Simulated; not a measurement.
Unnamed-code run on MgBr2 (P3m1, 3 atoms in the cell): self-consistent single point.

Computed with LDA (PW92), default PAW files made with PBE (plane waves; the unnamed code).

The change in words: 1 x 1 x 1 supercell, one Br atom moved by 0.02 angstrom along z; scf.occupations.method: fixed → fermi_dirac; scf.occupations.width: default → 0.0037 Ry. Reference geometry:
```
CELL_PARAMETERS angstrom
      3.83818     0.00000     0.00000
     -1.91909     3.32396     0.00000
      0.00000     0.00000     6.36991
ATOMIC_POSITIONS crystal
  Mg 0.00000 0.00000 0.00000
  Br 0.33333 0.66667 0.23348
  Br 0.66667 0.33333 0.76652
```

Reference input (self-consistent single point, DFT, LDA (PW92), plane waves, default PAW files made with PBE): basis.ecutwfc = 30.9 Ry; kpoints.mp_grid.grid = 8 8 4; hamiltonian.xc = lda; hamiltonian.pseudopotentials = {kind: paw} (the program's default PAW files); scf.occupations.method = fixed. This run's input differs from it in these lines:

Unnamed-code input:
```diff
@@ -8,3 +8,3 @@
     - { symbol: Mg, position: [0.00000000, 0.00000000, 0.00000000] }
-    - { symbol: Br, position: [0.33333300, 0.66666700, 0.23348000] }
+    - { symbol: Br, position: [0.33333300, 0.66666700, 0.23662000] }
     - { symbol: Br, position: [0.66666700, 0.33333300, 0.76652000] }
@@ -18,3 +18,3 @@
 scf:
-  occupations: { method: fixed }
+  occupations: { method: fermi_dirac, width: 0.0037 Ry }
 output:
```

Log, with long lists cut:

```
SCF iter   1: F=—  HF=-7293.825795 eV  |F-HF|=—  |Δ(HF+E_count)|=         —  Δρ=4.81e-3  dr2=8.71e-3  ethr=1.77e-3  ⟨swp⟩=7.5  Hψ=3291  notcnv=0
all-band conjugate gradients solve this SCF's bands
preconditioner: auto → Resta (q_TF=auto, 2.226 Å⁻¹)
SCF iter   2: F=—  HF=-7293.820899 eV  |F-HF|=—  |Δ(HF+E_count)|=   4.90e-3  Δρ=2.34e-3  dr2=2.79e-3  ethr=3.63e-5  ⟨swp⟩=2.0  Hψ=1350  notcnv=0
SCF iter   3: F=—  HF=-7293.820168 eV  |F-HF|=—  |Δ(HF+E_count)|=   7.31e-4  Δρ=4.69e-4  dr2=1.55e-4  ethr=1.16e-5  ⟨swp⟩=2.0  Hψ=665  notcnv=0
SCF iter   4: F=—  HF=-7293.820165 eV  |F-HF|=—  |Δ(HF+E_count)|=   3.11e-6  Δρ=7.21e-5  dr2=4.55e-6  ethr=6.46e-7  ⟨swp⟩=2.1  Hψ=865  notcnv=0
SCF iter   5: F=—  HF=-7293.820167 eV  |F-HF|=—  |Δ(HF+E_count)|=   1.91e-6  Δρ=1.75e-5  dr2=4.93e-7  ethr=1.89e-8  ⟨swp⟩=2.6  Hψ=833  notcnv=0
SCF iter   6: F=-7293.820167 eV  HF=-7293.820167 eV  |F-HF|=7.51e-9  |Δ(HF+E_count)|=   2.76e-7  Δρ=3.94e-6  dr2=1.82e-8  ethr=4.17e-10  ⟨swp⟩=6.3  Hψ=2734  notcnv=0
SCF 1 converged in 6 iterations: F = -7293.820167 eV  dr2 = 1.82e-8
Free energy (F): -7293.820167 eV
Internal energy: -7293.820167 eV  (E = F + TS)
E sigma→0 (E₀):  -7293.820167 eV
Fermi energy:    4.310808 eV
--- Forces (eV/Å), atoms counted from 1 ---
  atom   1  Mg     0.00000000     0.00000000     0.06720330
  atom   2  Br    -0.00000000     0.00000000    -0.17703237
  atom   3  Br     0.00000000    -0.00000000     0.10978822
--- Stress (GPa, compression-positive) ---
       -1.981323       0.000000      -0.000000
        0.000000      -1.981323      -0.000000
       -0.000000      -0.000000      -1.569148
  P = ⅓ Tr σ = -1.8439 GPa (-18.439 kbar)
  The stress holds the Pulay correction. Without it, at fixed plane waves, as pw.x and ABINIT print it: P = -1.8677 GPa
```

The run converged in 6 iterations. Against the reference run the free energy is nearly the same (within 1 meV/atom), the pressure goes from -1.63 to -1.84 GPa, the largest force goes from 0.086 to 0.177 eV/Å and the gap on the mesh goes from 4.064 to 4.046 eV.

The starting cell comes from a database of computed structures (which also holds hypothetical and non-ambient phases and stackings), without a prior relaxation at this level. Its lattice was rescaled by up to half a per cent. For this run, on top of that: 1 x 1 x 1 supercell, one Br atom moved by 0.02 angstrom along z. The unnamed code's pressure includes its estimate of the finite-basis (Pulay) stress.
